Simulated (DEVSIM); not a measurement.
System: In0.49Ga0.51P n-i-p diode, at 300 K.

```csv
layer (left to right),material,thickness (μm),Nd (cm⁻³),Na (cm⁻³),τn (s),τp (s)
1,In0.49Ga0.51P,0.140,4.1e17,-,9.6e-9,9.6e-9
2,In0.49Ga0.51P,5.40,-,2.1e13,9.6e-9,9.6e-9
3,In0.49Ga0.51P,2.80,-,1e18,9.6e-9,9.6e-9
```

Left contact: ohmic. Right contact: ohmic. Voltage is applied to the left contact. Recombination: SRH at mid-gap, Auger. Mobility is μmin + (μ − μmin)/(1 + (N/Nref)^α).

This is a model device: material constants are rounded textbook-type values typed into the input, and sizes, dopings and lifetimes were drawn at random. Values at 300 K.

| parameter | In0.49Ga0.51P |
|---|---|
| gap (eV) | 1.89 |
| affinity (eV) | 4 |
| permittivity | 11.8 |
| Nc (cm⁻³) | 9e17 |
| Nv (cm⁻³) | 1.3e19 |
| μn (cm²/Vs) | 1500 |
| μp (cm²/Vs) | 80 |
| μn,min | 400 |
| μp,min | 15 |
| Nref,n | 2e16 |
| Nref,p | 1.5e17 |
| αn | 0.7 |
| αp | 0.8 |
| Cn (cm⁶/s) | 3e-30 |
| Cp (cm⁶/s) | 3e-30 |

DEVSIM, 1D drift-diffusion, Boltzmann statistics, complete ionisation; no tunnelling, impact ionisation, image-force lowering or self-heating.

**Question.** Tabulate band edges, carrier densities and field at zero bias.

**Answer.** Energies count from the Fermi level of the right contact; mesh points crowd at the junctions.

| x (μm) | Ec (eV) | Ev (eV) | n (cm⁻³) | p (cm⁻³) | field (V/cm) |
|---|---|---|---|---|---|
| 0.000 | 0.020 | -1.870 | 4.1e17 | < 1e2 | ≈ 0 |
| 0.03124 | 0.020 | -1.870 | 4.1e17 | < 1e2 | ≈ 0 |
| 0.08329 | 0.020 | -1.870 | 4.1e17 | < 1e2 | ≈ 0 |
| 0.1261 | 0.024 | -1.866 | 3.6e17 | < 1e2 | 5700 |
| 0.1659 | 0.100 | -1.790 | 1.9e16 | < 1e2 | 13000 |
| 0.2379 | 0.156 | -1.734 | 2.1e15 | < 1e2 | 5500 |
| 0.4255 | 0.236 | -1.654 | 9.9e13 | < 1e2 | 3700 |
| 1.158 | 0.492 | -1.398 | 4.8e9 | < 1e2 | 3400 |
| 2.654 | 0.961 | -0.929 | < 1e2 | 3200 | 2900 |
| 4.399 | 1.417 | -0.473 | < 1e2 | 1.5e11 | 2300 |
| 5.086 | 1.571 | -0.319 | < 1e2 | 5.6e13 | 2200 |
| 5.422 | 1.662 | -0.228 | < 1e2 | 1.9e15 | 4400 |
| 5.508 | 1.722 | -0.168 | < 1e2 | 2.0e16 | 13000 |
| 5.541 | 1.804 | -0.086 | < 1e2 | 4.7e17 | 42000 |
| 5.600 | 1.824 | -0.066 | < 1e2 | 1.0e18 | ≈ 0 |
| 5.729 | 1.824 | -0.066 | < 1e2 | 1.0e18 | ≈ 0 |
| 6.031 | 1.824 | -0.066 | < 1e2 | 1.0e18 | ≈ 0 |
| 6.811 | 1.824 | -0.066 | < 1e2 | 1.0e18 | ≈ 0 |
| 7.882 | 1.824 | -0.066 | < 1e2 | 1.0e18 | ≈ 0 |
| 8.165 | 1.824 | -0.066 | < 1e2 | 1.0e18 | ≈ 0 |
| 8.285 | 1.824 | -0.066 | < 1e2 | 1.0e18 | ≈ 0 |
| 8.340 | 1.824 | -0.066 | < 1e2 | 1.0e18 | ≈ 0 |
